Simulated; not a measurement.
The parent structure is Cs₂AgBiBr₆ (space group Fm-3m, No. 225; a = 11.1873 Å). Axes: x, y, z lie along the cube axes.

Structures relaxed with PBEsol (PAW; 420 eV plane waves; no spin-orbit coupling).

Base:

Simulated powder pattern, Co Kα, λ = 1.79026 Å (kinematic, ideal powder, no thermal factors, no anomalous dispersion; the 14 strongest lines at most, above 2 %, up to 2θ = 90°):

```tsv
2θ (°)	I/Imax (%)	hkl
18.42	24	(200)
26.16	73	(220)
32.18	33	(222)
37.33	100	(400)
41.93	13	(420)
46.16	33	(422)
53.82	70	(440)
57.38	6.5	(600)
60.80	15	(620)
64.11	13	(622)
67.33	24	(444)
73.56	18	(642)
79.60	12	(800)
85.52	9.3	(660)
```

Perturbation: biaxial strain +2.75 %, plane normal [111], relaxed out of plane (Cartesian); in-plane vectors clamped, the third vector and the atoms free.

Predict the new powder pattern.


Simulated powder pattern, Co Kα, λ = 1.79026 Å (kinematic, ideal powder, no thermal factors, no anomalous dispersion; the 14 strongest lines at most, above 2 %, up to 2θ = 90°):

```json
[
 {"2θ (°)": "18.30", "I/Imax (%)": "24", "hkl": "(200)"},
 {"2θ (°)": "25.45", "I/Imax (%)": "38", "hkl": "(2 0 -2)"},
 {"2θ (°)": "26.52", "I/Imax (%)": "35", "hkl": "(220)"},
 {"2θ (°)": "31.52", "I/Imax (%)": "26", "hkl": "(2 2 -2)"},
 {"2θ (°)": "37.08", "I/Imax (%)": "100", "hkl": "(400)"},
 {"2θ (°)": "44.85", "I/Imax (%)": "8.9", "hkl": "(2 2 -4)"},
 {"2θ (°)": "45.51", "I/Imax (%)": "17", "hkl": "(4 2 -2)"},
 {"2θ (°)": "47.45", "I/Imax (%)": "7.6", "hkl": "(422)"},
 {"2θ (°)": "52.27", "I/Imax (%)": "38", "hkl": "(4 0 -4)"},
 {"2θ (°)": "54.61", "I/Imax (%)": "33", "hkl": "(440)"},
 {"2θ (°)": "59.56", "I/Imax (%)": "7.9", "hkl": "(6 0 -2)"},
 {"2θ (°)": "65.82", "I/Imax (%)": "19", "hkl": "(4 4 -4)"},
 {"2θ (°)": "78.99", "I/Imax (%)": "12", "hkl": "(800)"},
 {"2θ (°)": "88.76", "I/Imax (%)": "18", "hkl": "(8 0 -4)"}
]
```

The indices refer to the base's conventional cell; one index is shown for lines that coincide. The space group is now R-3m (No. 166).

Stability against distortions was not tested.
